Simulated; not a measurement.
Start of a relaxation of (BP)7/(GaN)7 zinc blende (110) superlattice on SiC (GaN held in this type, which need not be the stable form):

```
CELL_PARAMETERS angstrom
      3.09705     0.00000     0.00000
      0.00000     4.37979     0.00000
      0.00000     0.00000    23.10983
ATOMIC_POSITIONS crystal
  B  0.00000 0.00000 0.00000
  P  0.50000 0.25000 0.00000
  B  0.50000 0.50000 0.07143
  P  0.00000 0.75000 0.07143
  B  0.00000 0.00000 0.14286
  P  0.50000 0.25000 0.14286
  B  0.50000 0.50000 0.21429
  P  0.00000 0.75000 0.21429
  B  0.00000 0.00000 0.28571
  P  0.50000 0.25000 0.28571
  B  0.50000 0.50000 0.35714
  P  0.00000 0.75000 0.35714
  B  0.00000 0.00000 0.42857
  P  0.50000 0.25000 0.42857
  Ga 0.50000 0.50000 0.50000
  N  0.00000 0.75000 0.50000
  Ga 0.00000 0.00000 0.57143
  N  0.50000 0.25000 0.57143
  Ga 0.50000 0.50000 0.64286
  N  0.00000 0.75000 0.64286
  Ga 0.00000 0.00000 0.71429
  N  0.50000 0.25000 0.71429
  Ga 0.50000 0.50000 0.78571
  N  0.00000 0.75000 0.78571
  Ga 0.00000 0.00000 0.85714
  N  0.50000 0.25000 0.85714
  Ga 0.50000 0.50000 0.92857
  N  0.00000 0.75000 0.92857
```

Method: PBE (plane waves to 420 eV, PAW). Scalar-relativistic, without spin–orbit coupling. Its k-point mesh 8×6×1, Fermi–Dirac width 0.01 eV.

Held fixed: cell quantities a, b, angles; free forces relaxed under 0.02 eV/Å.

What does it relax into, and how much energy is released?

The energy falls by 3.388 eV, and the end has space group Pmm2, which the start had and the run cannot lower.

```
CELL_PARAMETERS angstrom
      3.09705     0.00000     0.00000
      0.00000     4.37979     0.00000
      0.00000     0.00000    22.93818
ATOMIC_POSITIONS crystal
  B  0.00000 0.95153 0.99496
  P  0.50000 0.20560 0.00502
  B  0.50000 0.45023 0.07435
  P  0.00000 0.70553 0.07023
  B  0.00000 0.95051 0.14249
  P  0.50000 0.20552 0.14407
  B  0.50000 0.44909 0.21429
  P  0.00000 0.70468 0.21429
  B  0.00000 0.95051 0.28608
  P  0.50000 0.20552 0.28451
  B  0.50000 0.45023 0.35422
  P  0.00000 0.70553 0.35834
  B  0.00000 0.95153 0.43361
  P  0.50000 0.20560 0.42355
  Ga 0.50000 0.53664 0.50045
  N  0.00000 0.80009 0.49595
  Ga 0.00000 0.04304 0.56939
  N  0.50000 0.30291 0.57223
  Ga 0.50000 0.54371 0.64308
  N  0.00000 0.80442 0.64188
  Ga 0.00000 0.04325 0.71429
  N  0.50000 0.30350 0.71429
  Ga 0.50000 0.54371 0.78549
  N  0.00000 0.80442 0.78669
  Ga 0.00000 0.04304 0.85918
  N  0.50000 0.30291 0.85634
  Ga 0.50000 0.53664 0.92812
  N  0.00000 0.80009 0.93262
```
